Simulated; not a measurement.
The starting structures come from a database of crystals and need not be the phases stable at ambient conditions.

 Where the default PAW files enter, the runs use the earlier of the program's two default sets.

Consider the following.

```
CELL_PARAMETERS angstrom
      4.24370     0.00000     0.00000
     -2.12185     3.67515     0.00000
      0.00000     0.00000     6.98836
ATOMIC_POSITIONS crystal
  Cu 0.66667 0.33333 0.87268
  Cu 0.33333 0.66667 0.37268
  I  0.66667 0.33333 0.50232
  I  0.33333 0.66667 0.00232
```

Space group of this cell: P6_3mc, wurtzite. The cell is taken as given.

These are r2SCAN (plane waves, PAW) values and carry that method's errors.

The current runs along the normal of the first two printed vectors; no spin-orbit coupling. Scaled by the factor s: both lengths across the current (ions clamped). Meshes 12×12×6 and 12×12 across the current in all rows.

```csv
s,mean pressure (GPa),band gap (eV)
0.98,2.0,1.81
1.00,0.1,1.73
1.02,-1.4,?
```

Question: Take the slope of the band gap against ln s from the two given rows, extrapolate to s = 1.02, and say what the run there gives.

Answer: Slope = (1.81 − 1.73) / ln 0.98 = -3.96 eV. The line gives 1.73 + (-3.96) × ln 1.02 = 1.65 eV. The run gives 1.64 eV, which agrees with the line within the rounding of the printed gaps: no departure from linearity can be read from these rows.
